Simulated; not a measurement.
BaTiO3: strain along the normal

BaTiO3 (cubic perovskite, Pm-3m, 12.986 Å³/atom at rest) under an equal strain ε in the (111) plane with the normal axis free, as in a coherent film. PBE in a plane-wave DFT program (PAW, default set), 420 eV, 8×8×8 Γ-centred mesh, Fermi-Dirac smearing 0.05 eV; ions are relaxed within the symmetry of each cell.

Here s stands for strain and y for normal strain.

| strain (%) | normal strain (%) |
|---|---|
| -1.00 | 0.53 |
| -0.50 | 0.26 |
| 0.00 | 0.00 |
| 0.50 | -0.26 |
| 1.00 | -0.50 |
| 2.50 | ? |

Taking a straight line for y over the 5 complete rows: Means: s 0, y 0.006. About the means, the sum of products is -1.2900 and the sum of squares of s is 2.5000; the slope is their ratio. Least squares gives y = 0.006 - 0.5160·s. Residuals (row less fit): 0.008, -0.004, -0.006, -0.008, 0.010; standard error 0.010 (degrees of freedom: 3). The slope, -0.52 ± 0.01, is the elastic response of the normal axis.

**Question.** Estimate the missing y (s = 2.50); what did the run itself give?

**Answer.** y = 0.006 - 0.5160 × 2.5 = -1.284%. The calculation gives -1.21%, 0.074% above the prediction (4.3 % of the range of y in the table). The row lies outside the fitted rows, so this is an extrapolation. From the scatter of the fitted rows alone, a prediction at this place has a standard error of 0.019%, so the miss is 3.9 times that.

One order more, fitted to all 11 runs of the series, follows each within 0.01, so the miss is the next term of a smooth law. The primitive cell can neither tilt nor turn polar against its symmetry, as such crystals can under strain. BaTiO3 is here the ideal cubic form; the compound distorts at low or room temperature. Rows are the converged runs of the series near zero and its far end; series whose fitted rows scatter by over a few per cent of the range, as at a crossing or softening among them, aren't shown in this form. Most that stay on the fit to the last digits aren't either.
